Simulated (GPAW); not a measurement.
Several settings converged on Sn (diamond structure, alpha tin; R-3m with one atom moved off its site; 2 atoms in the cell)

```xyz
2
Lattice="0.0000 3.2542 3.2542 3.2542 0.0000 3.2542 3.2542 3.2542 0.0000" Properties=species:S:1:pos:R:3 pbc="T T T"
Sn     0.0289     0.0289     0.0289
Sn     1.6271     1.6271     1.6271
```

Base method: PBE, GPAW PAW datasets PBE (gpaw-data 1.0.1) (plane waves; GPAW).

Base settings: mode = pw; ecut = 550 eV; xc = PBE; kpts = 3 3 3; mesh shift (steps) = 0 0 0; occupations.name = fermi-dirac; occupations.width = 0.02 eV; nbands = -6; convergence.bands = -4; symmetry.symmorphic = false.

The count of work is k-points × plane waves × bands × iterations; it is no time. Core times come from one kind of shared machine, to one figure; runs under 30 s give none.

**Shifted k-point meshes**

In this ladder: kpts_shift = 0.5 0.5 0.5; nbands = -8; convergence.bands = default.

Only quantities that move along the ladder and can be compared are tabulated.

```csv
kpts,free energy less the last step's (meV/atom),pressure (GPa),largest difference of a force vector from the last step's (eV/Å),count of work / last,core time / last (rough)
2 2 2,89.49,2.41,0.593,0.0047,–
4 4 4,5.81,2.36,0.038,0.020,–
6 6 6,1.77,2.41,0.052,0.057,–
8 8 8,0.78,2.44,0.037,0.12,0.2
10 10 10,0.42,2.44,0.026,0.22,0.2
13 13 13,0.18,2.45,0.010,0.47,0.7
14 14 14,0.12,2.45,0.005,0.57,0.6
17 17 17,0.00,2.46,0.000,1.0,1
```

Coarsest kpts that holds the free energy within 5 meV/atom of the last step, with all finer ones: 6 6 6, at 0.057 of the last step's count of work; the step before is off by 5.8 meV/atom.

Coarsest kpts that holds the forces within 0.02 eV/Å of the last step, with all finer ones: 13 13 13; the step before is off by 0.026 eV/Å.

Coarsest kpts that holds the pressure within 0.05 GPa of the last step, with all finer ones: 6 6 6, at 0.057 of the last step's count of work; the step before is off by 0.10 GPa.

**The width of Fermi-Dirac smearing**

In this ladder: kpts = 5 5 5; nbands = -8; convergence.bands = default.

Narrow widths need finer meshes than wide ones, so the last steps can hold mesh noise.

Only quantities that move along the ladder and can be compared are tabulated; pressure and forces are left out, as mesh noise rules them at narrow widths.

| occupations.width | free energy less the last step's (meV/atom) | energy extrapolated to zero width less the last step's (meV/atom) |
|---|---|---|
| 1 eV | -685.30 | 130.01 |
| 0.5 eV | -120.85 | 32.64 |
| 0.2 eV | -10.35 | 1.96 |
| 0.1 eV | 0.00 | 0.00 |

Widest occupations.width that holds the free energy within 5 meV/atom: not settled: the last two steps still differ by 10 meV/atom, over half the tolerance, so the ladder does not show it.

Widest occupations.width that holds the energy extrapolated to zero width within 1 meV/atom: not settled: the last two steps still differ by 2.0 meV/atom, over half the tolerance, so the ladder does not show it.

The extrapolation to zero width removes most of the smearing's effect on the energy.

**The mesh under tetrahedron occupations**

In this ladder: occupations.name = improved-tetrahedron-method; occupations.width = default; nbands = -8; convergence.bands = default.

Only quantities that move along the ladder and can be compared are tabulated.

| kpts | free energy less the last step's (meV/atom) | pressure (GPa) | largest difference of a force vector from the last step's (eV/Å) | count of work / last | core time / last (rough) |
|---|---|---|---|---|---|
| 4 4 4 | 98.00 | 2.88 | 0.029 | 0.029 | – |
| 5 5 5 | 38.99 | 2.56 | 0.011 | 0.046 | – |
| 6 6 6 | 17.45 | 2.46 | 0.004 | 0.077 | – |
| 7 7 7 | 8.46 | 2.43 | 0.001 | 0.10 | – |
| 9 9 9 | 2.38 | 2.42 | 0.001 | 0.20 | 0.1 |
| 13 13 13 | 0.23 | 2.44 | 0.001 | 0.55 | 0.5 |
| 16 16 16 | 0.00 | 2.44 | 0.000 | 1.0 | 1 |

Coarsest kpts that holds the forces within 0.02 eV/Å of the last step, with all finer ones: 5 5 5, at 0.046 of the last step's count of work; the step before is off by 0.029 eV/Å.

Coarsest kpts that holds the pressure within 0.2 GPa of the last step, with all finer ones: 5 5 5, at 0.046 of the last step's count of work; the step before is off by 0.44 GPa.

Coarsest kpts that holds the free energy within 0.5 meV/atom of the last step, with all finer ones: 13 13 13; the step before is off by 2.4 meV/atom.

On the base run: the starting cell has typed, rounded lattice constants, without a prior relaxation at this level. Its lattice was rescaled by up to half a per cent. One atom was moved a little off its site on purpose. In the base run, with a pressure of about 4 GPa the cell is away from its equilibrium volume at this level. Without a gap this mesh is coarse (it stands for a supercell whose shortest vector is 14 Å).

Left out of this page: 1 run of the series outside the window shown, repeating another row's setting, or not comparable.
